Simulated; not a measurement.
Step 1 of the relaxation of Mo on the Si site in 3C silicon carbide, charge +2: positions (Å) and forces (eV/Å). The numbers are results of PBE, PAW (plane waves to 420 eV), not measurements. 2×2×2 shifted k-points, no spin polarisation. The relaxation began from host sites, with small random moves. Other starts of this defect can end lower.

```
64
Lattice="8.7600 0.0000 0.0000 0.0000 0.0000 -8.7600 0.0000 8.7600 0.0000" Properties=species:S:1:pos:R:3:forces:R:3 pbc="T T T"
Mo     0.0335     0.0192     0.0459    0.0326   -0.9652   -1.3096
Si     0.0039     2.1923    -2.1302    0.9733    0.1180   -2.1224
Si     2.1759     2.1930     0.0582    1.5359    0.7453   -2.0743
Si     2.2350    -0.0181    -2.2254   -0.0343    1.6246    0.0470
C      1.1441     3.2511    -1.1013   -1.2073    0.6982    0.6732
C      1.1124     1.0548    -3.3260   -0.6180    0.3964    1.2046
C      3.2789     1.1437    -1.1295   -0.2817   -1.1398    1.0391
C      3.2774     3.2803    -3.2857    0.1148    0.1582   -0.2302
Si    -0.0072     4.3773    -0.0048   -0.1178   -0.1680   -0.7347
Si    -0.0107     6.6134    -2.1499   -0.8177   -0.9994   -1.6057
Si     2.1702     6.5136     0.0049    1.5413    0.4081    0.1812
Si     2.1898     4.3832    -2.1984    0.2999   -0.2311   -0.1296
C      1.1544     7.6724    -1.0986   -0.1583   -0.4750   -0.3514
C      1.0907     5.4780    -3.2923   -0.1496    0.3139    0.7231
C      3.2874     5.4806    -1.1017   -0.2573   -0.2791   -0.1316
C      3.2781     7.6676    -3.2799    0.5035   -0.5143   -0.3995
Si    -0.0068    -0.0055    -4.3823   -0.4197    0.5389    0.0348
Si     0.0233     2.2336    -6.5360   -1.3631    0.3411    0.1134
Si     2.1842     2.1847    -4.3756    0.2898    0.1929    0.1131
Si     2.1951     0.0057    -6.5105    0.6010   -1.0602   -0.6309
C      1.0934     3.2767    -5.4718    0.5390    0.4460    0.2253
C      1.0750     1.1503    -7.6530    1.5575    0.3679    1.6548
C      3.2921     1.0955    -5.4805   -0.0327    0.1519    0.1723
C      3.2849     3.2930    -7.6691   -0.1442   -0.0842    0.4206
Si     0.0007     4.3796    -4.3710   -0.0862    0.0975   -0.1440
Si     0.0377     6.5724    -6.6166    0.2656   -1.2275    1.9754
Si     2.1870     6.5665    -4.3723   -0.1789    0.1097   -0.3105
Si     2.1890     4.3828    -6.5785    0.0661    0.0476    0.2548
C      1.0497     7.6996    -5.4562    1.0318   -0.9811   -0.8055
C      1.0747     5.4556    -7.7180    0.3311    0.3084    0.8644
C      3.2780     5.4801    -5.4727   -0.1591    0.1384   -0.2022
C      3.2940     7.6604    -7.7241   -0.8932    0.1166    1.4017
Si     4.3774     0.0070    -0.0050   -0.5194    0.8711   -0.0495
Si     4.3794     2.1970    -2.1956   -0.1464    0.4875   -0.0794
Si     6.5805     2.1310     0.0017   -0.3148    2.3798    0.5458
Si     6.5161     0.0245    -2.1997    0.0148   -1.7324   -0.5793
C      5.4669     3.2877    -1.0921    0.7671   -0.4153   -0.1688
C      5.4781     1.0915    -3.2773   -0.3660    0.4141   -0.3038
C      7.6594     1.0363    -1.1060   -0.6457    1.1734   -0.5400
C      7.6569     3.2879    -3.2823    0.3498   -0.3838    0.5688
Si     4.3846     4.3802    -0.0077   -0.0318    0.0252    0.0085
Si     4.3745     6.5677    -2.1967    0.0924   -0.1480    0.0889
Si     6.5487     6.6117    -0.0375   -0.5921   -1.1933    0.5727
Si     6.5780     4.3833    -2.1873   -0.7157    0.0805   -0.1751
C      5.4288     7.6739    -1.0578    0.8869    0.3761   -1.0374
C      5.4730     5.4837    -3.2861   -0.0148   -0.1257    0.0979
C      7.6118     5.5007    -1.0847    1.2904    0.0722   -0.0340
C      7.6309     7.6847    -3.3303    0.4420    0.1954    1.5278
Si     4.3780    -0.0069    -4.3746    0.1773    0.0519   -0.1749
Si     4.3711     2.1913    -6.5707    0.4971    0.3936    0.0418
Si     6.5699     2.1888    -4.3711    0.0943    0.0038   -0.5881
Si     6.6051    -0.0266    -6.5293   -1.3920    1.4440   -0.2093
C      5.4710     3.2896    -5.4684   -0.0157   -0.2148   -0.0735
C      5.4802     1.1470    -7.6944    0.0126   -1.8707    0.9202
C      7.6970     1.0928    -5.5257   -0.2963    0.2286    1.0743
C      7.7206     3.3068    -7.6593   -0.9642   -0.8543   -0.2852
Si     4.3717     4.3834    -4.3795    0.0490   -0.1037    0.1124
Si     4.3862     6.5656    -6.5651   -0.3474    0.0670   -0.3754
Si     6.5703     6.5661    -4.3719   -0.1001   -0.3581   -0.3229
Si     6.5611     4.3787    -6.5700    0.2604    0.0010   -0.0256
C      5.4783     7.6570    -5.4776    0.0580    0.0567    0.0645
C      5.4677     5.4765    -7.6700    0.4108    0.3218    0.0470
C      7.6726     5.4703    -5.4741    0.0329    0.3259   -0.4219
C      7.7113     7.6649    -7.6268   -1.7371   -0.7638   -0.1429
```

The cell's energy here lies 1.74 eV above the relaxed end, reached after 5 steps.
